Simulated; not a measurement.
**rhombohedral Sb (0 0 1) on silicon (1 1 1) (film strained to the substrate, faces as cut)**

A periodic stack without vacuum, rhombohedral Sb (0 0 1) on silicon (1 1 1) (film strained to the substrate, faces as cut): substrate slab Si40, film Sb18, surface cells [[0, -2], [2, -2]] and [[-1, 1], [-2, -1]], film strained by +2.1 and +2.1 %, faces Si/Si and Sb/Sb as cut. Both silicon faces are cut through a (111) double layer, which leaves three broken bonds on each face atom before relaxation, not the one of the usual cut. In the relaxed film, the outermost Sb planes are single planes, with double layers between them. The gaps and contacts below belong to these faces.

The start was prepared with a machine-learned potential, and the result is one local minimum, with the in-plane cell held and forces under 0.04 eV/Å; the film can end far from its bulk form.

The numbers are results of PBE (plane waves to 420 eV, PAW), not measurements. Spin–orbit coupling is left out; the runs are not spin-polarised. Its k-point mesh 4×4×1, Fermi–Dirac width 0.05 eV.

* **interface area**: 51.8 Å²
* **period**: 27.91 Å
* **gaps between the outermost planes at the two interfaces**: 1.11 and 1.05 Å
* **Sb–Si contacts across the interfaces within 1.22 times the sum of covalent radii**: 16, mean 2.65 Å

```yaml
crystal:
  lattice:
    - [7.73577, -0.00003, -0.02366]
    - [3.86805, 6.69909, 0.04687]
    - [3.61527, 2.20178, 27.91626]
  atoms:
    - { symbol: Si, position: [0.15149, 0.11636, 0.03936] }
    - { symbol: Si, position: [0.80705, 0.20696, 0.04183] }
    - { symbol: Si, position: [0.12949, 0.70085, 0.02585] }
    - { symbol: Si, position: [0.71430, 0.55303, 0.03631] }
    - { symbol: Si, position: [0.18796, 0.11684, 0.12030] }
    - { symbol: Si, position: [0.69330, 0.12511, 0.11851] }
    - { symbol: Si, position: [0.16818, 0.63404, 0.11188] }
    - { symbol: Si, position: [0.68488, 0.61046, 0.11818] }
    - { symbol: Si, position: [0.83552, 0.78020, 0.14462] }
    - { symbol: Si, position: [0.34031, 0.77167, 0.14463] }
    - { symbol: Si, position: [0.84856, 0.27323, 0.15164] }
    - { symbol: Si, position: [0.34513, 0.28765, 0.14085] }
    - { symbol: Si, position: [0.81515, 0.74786, 0.22978] }
    - { symbol: Si, position: [0.31713, 0.74443, 0.22989] }
    - { symbol: Si, position: [0.81875, 0.24461, 0.23513] }
    - { symbol: Si, position: [0.31872, 0.25178, 0.22680] }
    - { symbol: Si, position: [0.47325, 0.40306, 0.25899] }
    - { symbol: Si, position: [0.98133, 0.40457, 0.25855] }
    - { symbol: Si, position: [0.47343, 0.90826, 0.25707] }
    - { symbol: Si, position: [0.97774, 0.89808, 0.25964] }
    - { symbol: Si, position: [0.44683, 0.37431, 0.34345] }
    - { symbol: Si, position: [0.95719, 0.37126, 0.34303] }
    - { symbol: Si, position: [0.45413, 0.87668, 0.34281] }
    - { symbol: Si, position: [0.95606, 0.86716, 0.34454] }
    - { symbol: Si, position: [0.11337, 0.02777, 0.37162] }
    - { symbol: Si, position: [0.61496, 0.03270, 0.37204] }
    - { symbol: Si, position: [0.10850, 0.52543, 0.37504] }
    - { symbol: Si, position: [0.61319, 0.52916, 0.36787] }
    - { symbol: Si, position: [0.09307, 0.99634, 0.45668] }
    - { symbol: Si, position: [0.59491, 0.00849, 0.45728] }
    - { symbol: Si, position: [0.07892, 0.49251, 0.46062] }
    - { symbol: Si, position: [0.58579, 0.50332, 0.45185] }
    - { symbol: Si, position: [0.73051, 0.66513, 0.48331] }
    - { symbol: Si, position: [0.24705, 0.64933, 0.48224] }
    - { symbol: Si, position: [0.75527, 0.16797, 0.48761] }
    - { symbol: Si, position: [0.25555, 0.14576, 0.48602] }
    - { symbol: Si, position: [0.56033, 0.68878, 0.55991] }
    - { symbol: Si, position: [0.30743, 0.59507, 0.56333] }
    - { symbol: Si, position: [0.75642, 0.17165, 0.57409] }
    - { symbol: Si, position: [0.31072, 0.02777, 0.56752] }
    - { symbol: Sb, position: [0.06477, 0.45151, 0.98608] }
    - { symbol: Sb, position: [0.80480, 0.99250, 0.97992] }
    - { symbol: Sb, position: [0.39625, 0.80656, 0.98825] }
    - { symbol: Sb, position: [0.75426, 0.72598, 0.89197] }
    - { symbol: Sb, position: [0.42430, 0.38488, 0.89523] }
    - { symbol: Sb, position: [0.07164, 0.05508, 0.89879] }
    - { symbol: Sb, position: [0.79884, 0.78257, 0.70819] }
    - { symbol: Sb, position: [0.48397, 0.45600, 0.70082] }
    - { symbol: Sb, position: [0.14122, 0.12165, 0.70906] }
    - { symbol: Sb, position: [0.80165, 0.42906, 0.62118] }
    - { symbol: Sb, position: [0.40159, 0.24395, 0.61385] }
    - { symbol: Sb, position: [0.07790, 0.89204, 0.61605] }
    - { symbol: Sb, position: [0.77329, 0.40971, 0.83989] }
    - { symbol: Sb, position: [0.45567, 0.08603, 0.83824] }
    - { symbol: Sb, position: [0.10946, 0.73865, 0.84292] }
    - { symbol: Sb, position: [0.10256, 0.43111, 0.76330] }
    - { symbol: Sb, position: [0.77660, 0.10282, 0.75974] }
    - { symbol: Sb, position: [0.45470, 0.76190, 0.75972] }
```
